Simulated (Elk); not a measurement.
Elk run on RbTeO₃ (Pm-3m, 5 atoms in the cell): self-consistent single point.

Method of the run: Elk with LDA (PW92), all-electron FP-LAPW, Elk's shipped species files, APW+lo basis with extra local orbitals.

```
CELL_PARAMETERS angstrom
      4.16775     0.00000     0.00000
      0.00000     4.16775     0.00000
      0.00000     0.00000     4.16775
ATOMIC_POSITIONS crystal
  Rb 0.00000 0.00000 0.00000
  Te 0.50000 0.50000 0.50000
  O  0.50000 0.50000 0.00000
  O  0.00000 0.50000 0.50000
  O  0.50000 0.00000 0.50000
```

Reference input (self-consistent single point, DFT, PBEsol, all-electron FP-LAPW, Elk's shipped species files, APW+lo basis with extra local orbitals): xctype = 22; rgkmax = 7.5; stype = 0; swidth = 0.00367493 Ha; ngridk = 6 6 6; tforce = true; gmaxvr = 18 1/bohr; lmaxapw = 10; lmaxo = 8; nxlo = 2; lorbcnd = true; lradstp = 2. This run's input differs from it in these lines:

```diff
@@ -4,3 +4,3 @@
 xctype
-  22
+  3
```

Log, with long lists cut:

```
│ Self-consistent loop started │
│ Loop number : 1 │
 total energy                :     -9995.14897811
│ Loop number : 2 │
 total energy                :     -9995.30401020
RMS change in Kohn-Sham potential (target) :   0.2319907347     (  0.1000000000E-05)
Absolute change in total energy (target)   :   0.1550320940     (  0.1000000000E-03)
│ Loop number : 3 │
 total energy                :     -9996.50985166
RMS change in Kohn-Sham potential (target) :   0.1515541071     (  0.1000000000E-05)
Absolute change in total energy (target)   :    1.244599479     (  0.1000000000E-03)
│ Loop number : 4 │
   [... lines left out ...]
Absolute change in total energy (target)   :   0.3065309229E-03 (  0.1000000000E-03)
│ Loop number : 15 │
 total energy                :     -9993.67486824
RMS change in Kohn-Sham potential (target) :   0.5959585510E-07 (  0.1000000000E-05)
Absolute change in total energy (target)   :   0.1019297833E-03 (  0.1000000000E-03)
│ Loop number : 16 │
 total energy                :     -9993.67486005
RMS change in Kohn-Sham potential (target) :   0.1392498351E-07 (  0.1000000000E-05)
Absolute change in total energy (target)   :   0.1729416545E-04 (  0.1000000000E-03)
Convergence targets achieved

│ Loop number : 17 │

Energies :
 Fermi                       :     0.229695572706
 total energy                :     -9993.67485841

Density of states at Fermi energy :    48.72397253
 (states/Hartree/unit cell)

Estimated indirect band gap :   0.7829507437E-02
 from k-point      8 to k-point      7
Estimated direct band gap   :   0.4684192322E-01
 at k-point     17

Charges :
 core                        :    70.00000000
 valence                     :    43.00000000
 interstitial                :    9.512210782
 muffin-tins (core leakage)
  species :    1 (Rb)
   atom    1                 :    34.60060129     (  0.9292881443E-03)
  species :    2 (Te)
   atom    1                 :    48.41287378     (  0.4050828527E-02)
  species :    3 (O)
   [... lines left out ...]
   total force               :     0.00000000    0.00000000    0.00000000
   total magnitude           :     0.00000000
  atom :    3
   Hellmann-Feynman          :    -0.00000000   -0.00000000    0.00000000
   IBS                       :     0.00000000    0.00000000    0.00000000
   total force               :    -0.00000000   -0.00000000    0.00000000
   total magnitude           :     0.00000000
```

The run converged in 17 iterations. The count includes the last loop, which Elk runs after its targets are met. 

The starting cell comes from a database of computed structures (which also holds hypothetical and non-ambient phases and stackings), without a prior relaxation at this level. Its lattice was rescaled by a random factor within 2.5 % of one. Spin-orbit coupling is off. Values depend on the basis (sphere radii, cutoffs, local orbitals), which need not be converged. The run gives no clean gap (levels at the Fermi energy touch, overlap or are partly filled at this smearing), which alone does not show that the compound is a metal. The log's line on a gap gives a spacing of levels on this mesh, which the program prints for metals too.

Cost on one core of a shared machine: roughly 3 min.
